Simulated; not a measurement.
Output of an unnamed-code run (abridged):

```
WARN the atoms were moved onto the symmetric positions of the space group found under crystal.symmetry.tolerance 1.0e-5 (fractional …
WARN dft: RAYON_NUM_THREADS=1 ignored (pool sized by the plan → 1); use --threads N
Pseudopotentials: kind: paw
Pseudopotential: Mg, paw, valence charge 10
Pseudopotential: Br, paw, valence charge 7
Crystal: 3 atoms, lattice volume = 81.267 Å³
Basis set: ecut = 420 eV, 1605 PW (Γ)
Bands: 16, of which v1, the nominal top of the filled ones, is band 12 counted from 1 (11 counted from 0)
Symmetry: 6 space group operations
Space group: P3m1 (ITA 156), of the structure as read, at distance tolerance 4.3e-5 Å
k-points: 35 of 256 (time reversal used)
PAW frozen core: Mg, regenerated for the run's functional, and the local potential with it
PAW frozen core: Br, regenerated for the run's functional, and the local potential with it
Initial density: superposition of atomic densities (neutral atoms: chi_scale 0, normalization atom), corrected by the library's trained network
Initial wavefunctions: pseudopotential atomic-orbital guess
Eigensolver: davidson
Functional: x = slater, c = lda
SCF iter   1: F=—  HF=-7293.819882 eV  |F-HF|=—  |Δ(HF+E_count)|=         —  Δρ=4.83e-3  dr2=8.80e-3  ethr=1.77e-3  ⟨swp⟩=5.8  Hψ=2886  notcnv=0  defer=63
all-band conjugate gradients solve this SCF's bands
preconditioner: auto → Resta (q_TF=auto, 2.226 Å⁻¹)
SCF iter   2: F=—  HF=-7293.815030 eV  |F-HF|=—  |Δ(HF+E_count)|=   4.85e-3  Δρ=2.33e-3  dr2=2.75e-3  ethr=3.66e-5  ⟨swp⟩=2.0  Hψ=1330  notcnv=0  defer=70
SCF iter   3: F=—  HF=-7293.814321 eV  |F-HF|=—  |Δ(HF+E_count)|=   7.10e-4  Δρ=4.70e-4  dr2=1.56e-4  ethr=1.15e-5  ⟨swp⟩=2.1  Hψ=987  notcnv=0  defer=70
SCF iter   4: F=—  HF=-7293.814306 eV  |F-HF|=—  |Δ(HF+E_count)|=   1.42e-5  Δρ=6.91e-5  dr2=5.31e-6  ethr=6.49e-7  ⟨swp⟩=1.8  Hψ=738  notcnv=0  defer=62
SCF iter   5: F=—  HF=-7293.814310 eV  |F-HF|=—  |Δ(HF+E_count)|=   4.00e-6  Δρ=2.09e-5  dr2=5.50e-7  ethr=2.21e-8  ⟨swp⟩=2.0  Hψ=753  notcnv=0  defer=37
SCF iter   6: F=-7293.814311 eV  HF=-7293.814311 eV  |F-HF|=9.59e-9  |Δ(HF+E_count)|=   3.60e-7  Δρ=3.69e-6  dr2=1.67e-8  ethr=4.17e-10  ⟨swp⟩=8.2  Hψ=3110  notcnv=0
SCF 1 converged in 6 iterations: F = -7293.814311 eV  dr2 = 1.67e-8
SCF converged after 6 iterations
Free energy (F): -7293.814311 eV
Harris-Foulkes:  -7293.814311 eV  (|F-HF|=9.59e-9)
Internal energy: -7293.814311 eV  (E = F + TS)
E sigma→0 (E₀):  -7293.814311 eV
Fermi energy:    2.247170 eV
--- Per-component energies (eV) ---
  E_band       = -411.447169
  E_kinetic    = 345.238589
  E_local      = -2441.262366  (includes V_loc(G=0)·N_el)
  E_nonlocal   = 239.909550
  E_hartree    = 873.446813
  E_xc         = -552.211936
  E_vxc        = -248.360189  (∫ρ·V_xc dr)
  E_paw        = -4593.123097  (= ΣΔE_a)
  E_vpaw       = -53.867315  (= ΣTr[D̂ρ^β])
  E_aug_tail   = -0.000001  (compensation charges beyond the density's cutoff)
  E_ewald      = -1166.375365
  E_core_change = 0.563502  (= ΣΔE_core)
  E_smearing   = -0.000000  (= −TS)
  E_closure    = -0.000000  (closes the sum)
  Σ components = -7293.814311   (vs F -7293.814311, Δ=0.00e0)
--- Forces (eV/Å), atoms counted from 1 ---
  atom   1  Mg     0.00000000    -0.00000000    -0.33887523
  atom   2  Br     0.00000000     0.00000000     0.08755592
  atom   3  Br     0.00000000    -0.00000000     0.25132168
  max |Σ_I F_I| component: 2.37e-6 eV/Å
--- Stress (GPa, compression-positive) ---
       -1.779540       0.000000      -0.000000
        0.000000      -1.779540      -0.000000
       -0.000000      -0.000000      -1.261889
  P = ⅓ Tr σ = -1.6070 GPa (-16.070 kbar)
  The stress holds the Pulay correction. Without it, at fixed plane waves, as pw.x and ABINIT print it: P = -1.6307 GPa
--- Band table (eV; the first three rows and the last of 35) ---
  k-point 0: bands = ["-71.3271", "-38.7550", "-38.7525", "-38.7525", "-11.6787", "-10.9554", "-1.1478", "1.6308", "1.6308", "2.1611", "2.1611", "2.2472", "6.3021", "7.9479", "10.9095", "10.9095"]
  k-point 1: bands = ["-71.3271", "-38.7550", "-38.7525", "-38.7525", "-11.6374", "-11.0098", "-0.8752", "1.6524", "1.6524", "1.6705", "2.1378", "2.1378", "6.8683", "7.9738", "10.8287", "10.8287"]
  k-point 2: bands = ["-71.3271", "-38.7550", "-38.7525", "-38.7525", "-11.5879", "-11.0724", "-0.4689", "1.0212", "1.6763", "1.6763", "2.1122", "2.1122", "7.4724", "7.9405", "10.7606", "10.7606"]
  k-point 34: bands = ["-71.3270", "-38.7551", "-38.7545", "-38.7542", "-11.0201", "-10.7290", "-1.0159", "-0.5658", "-0.2265", "0.4014", "1.6616", "1.7509", "8.5287", "9.4938", "9.7699", "11.3173"]
```

The structure:

```xyz
3
Lattice="3.8382 0.0000 0.0000 -1.9191 3.3240 0.0000 0.0000 0.0000 6.3699" Properties=species:S:1:pos:R:3 pbc="T T T"
Mg     0.0000     0.0000     0.0500
Br     0.0000     2.2160     1.4872
Br     1.9191     1.1080     4.8827
```

**Question.** Write an input that gives this output.

**Answer.** Other spellings and defaults could give the same log, and not every line can be read from it. The input that was run (DFT, LDA (PW92), plane waves, default PAW files made with PBE):

Unnamed-code input:
```yaml
crystal:
  lattice:
    - [3.83818300, 0.00000000, 0.00000000]
    - [-1.91909100, 3.32396400, 0.00000000]
    - [0.00000000, 0.00000000, 6.36991000]
  atoms:
    - { symbol: Mg, position_ang: [0.00000000, 0.00000000, 0.04999742] }
    - { symbol: Br, position_ang: [-0.00000159, 2.21597711, 1.48724659] }
    - { symbol: Br, position_ang: [1.91909359, 1.10798689, 4.88266341] }
basis:
  ecutwfc: 420.0
kpoints:
  mp_grid:
    grid: [8, 8, 4]
hamiltonian:
  xc: lda
  pseudopotentials:
    kind: paw
scf:
  occupations:
    method: fixed
output:
  forces: true
  eigenvalues: true
  stress: true
```

The starting cell comes from a database of computed structures (which also holds hypothetical and non-ambient phases and stackings), without a prior relaxation at this level. Its lattice was rescaled by up to half a per cent. One atom was moved a little off its site on purpose. The unnamed code's pressure includes its estimate of the finite-basis (Pulay) stress.

The unnamed code is a quantum-chemistry and plane-wave program.
